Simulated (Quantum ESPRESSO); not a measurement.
Troubleshooting Quantum ESPRESSO: a failed run on Ni3S2 (Cmcm, 10 atoms in the cell). The aim is a self-consistent single point with DFT, LDA (PZ), plane waves, PSlibrary ultrasoft (LDA) pseudopotentials.

Input as run:

```fortran
&control
  calculation = 'scf'
  outdir = './tmp/'
  pseudo_dir = './'
  tprnfor = .true.
  tstress = .true.
/
&system
  ibrav = 0
  nat = 10
  ntyp = 2
  ecutwfc = 50
  ecutrho = 300
  occupations = 'smearing'
  smearing = 'cold'
  degauss = 0.0036749
  input_dft = 'scan'
/
&electrons
  conv_thr = 1.0d-9
/
ATOMIC_SPECIES
Ni    58.6934  Ni.pz-n-rrkjus_psl.1.0.0.UPF
S     32.0600  S.pz-n-rrkjus_psl.1.0.0.UPF
ATOMIC_POSITIONS crystal
Ni    0.46205000    0.53795000    0.75000000
Ni    0.53795000    0.46205000    0.25000000
Ni    0.66534000    0.33466000    0.93397000
Ni    0.33466000    0.66534000    0.06603000
Ni    0.33466000    0.66534000    0.43397000
Ni    0.66534000    0.33466000    0.56603000
S     0.00000000    0.00000000    0.50000000
S     0.00000000    0.00000000    0.00000000
S     0.26023000    0.73977000    0.75000000
S     0.73977000    0.26023000    0.25000000
K_POINTS automatic
6 6 3  0 0 0
CELL_PARAMETERS bohr
   3.03682768   -10.48245254     0.00000000
   3.03682768    10.48245254     0.00000000
   0.00000000     0.00000000    12.94150591
```

Log, with long lists cut:

```
     file Ni.pz-n-rrkjus_psl.1.0.0.UPF: wavefunction(s)  3D renormalized

 %%%%%%%%%%%%%%%%%%%%%%%%%%%%%%%%%%%%%%%%%%%%%%%%%%%%%%%%%%%%%%%%%%%%%%%%%%%%%%
     Error in routine set_dft_from_name (2):
     libxc needed for this functional
 %%%%%%%%%%%%%%%%%%%%%%%%%%%%%%%%%%%%%%%%%%%%%%%%%%%%%%%%%%%%%%%%%%%%%%%%%%%%%%

     stopping ...
```

Problem. Read the log: what does the program object to, and what is the fix?

Solution. The fault is a functional that needs a library missing from this build. The functional is available through Libxc alone, and this build has none. To fix it, remove the `input_dft` line, so that the functional is read from the pseudopotentials (LDA, as intended). A build with Libxc would get past this error, but would ask for SCAN on LDA pseudopotentials, which is not the aim here. The program stopped before any SCF iteration.

The sound input it was made from differs as follows (other fixes are possible):
```diff
-  input_dft = 'scan'
```

With that input, the run converged in 16 iterations: free energy E − TS -9323.2841 eV; Fermi level (on the code's own zero) 12.52 eV; pressure -12.14 GPa; largest force (vector length) 0.102 eV/Å (DFT, LDA (PZ), plane waves, PSlibrary ultrasoft (LDA) pseudopotentials).

On the sound input: the starting cell comes from a database of computed structures (which also holds hypothetical and non-ambient phases and stackings), without a prior relaxation at this level. Spin polarisation is off, so a magnetic state, if there is one, cannot be reached. With a pressure of about -12 GPa the cell is away from its equilibrium volume at this level.
